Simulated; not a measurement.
## A computed series for LaAlO3: point defects

The parent structure is a 15-atom supercell of LaAlO3 in the cubic perovskite structure (space group Pm-3m, No. 221) at its relaxed geometry.

```
LaAlO3
1.0
    3.81241    -3.81241    -3.81241
    0.00000     3.81241    -3.81241
    3.81241     0.00000     3.81241
La Al O
3 3 9
Direct
  0.00000   0.00000   0.00000
  0.66667   0.66667   0.33333
  0.33333   0.33333   0.66667
  0.83333   0.33333   0.66667
  0.50000   0.00000   0.00000
  0.16667   0.66667   0.33333
  0.66667   0.16667   0.33333
  0.33333   0.83333   0.66667
  0.00000   0.50000   0.00000
  0.00000   0.50000   0.50000
  0.66667   0.16667   0.83333
  0.33333   0.83333   0.16667
  0.00000   0.00000   0.50000
  0.66667   0.66667   0.83333
  0.33333   0.33333   0.16667
```

One neutral defect a cell, atoms relaxed at fixed cell.

All numbers come from PBE (PAW; 420 eV plane waves; without spin-orbit coupling).

```csv
change,largest displacement of a host atom from its site in the perfect cell,pressure
perfect supercell,–,0.0 GPa
O on a La site (antisite),0.12 Å,-1.3 GPa
Li interstitial (started 1.65 Å from the nearest host atom),0.41 Å,11.2 GPa
"Al vacancy, symmetric start",0.15 Å,1.6 GPa
H interstitial (started 1.65 Å from the nearest host atom),[?],[?]
```

Question: Complete the table.

Answer: 
- H interstitial (started 1.65 Å from the nearest host atom), largest displacement of a host atom from its site in the perfect cell: 0.13 Å
- H interstitial (started 1.65 Å from the nearest host atom), pressure: 5.8 GPa

Other magnetic orders, which the real material may have, were not ruled out. The cell is small, so the values are those of an ordered compound at a high defect concentration; dilute-limit values will differ. The mesh was chosen for an insulator and is coarse for the gapless case. Defects with a symmetric start kept the site's symmetry and may sit on a saddle; the others started slightly shaken. Starting moments died away, wholly or in part, for Li interstitial (started 1.65 Å from the nearest host atom) and H interstitial (started 1.65 Å from the nearest host atom); another magnetic solution may exist. Many cubic perovskites are stable only at high temperature; tilts and polar distortions were not tested.
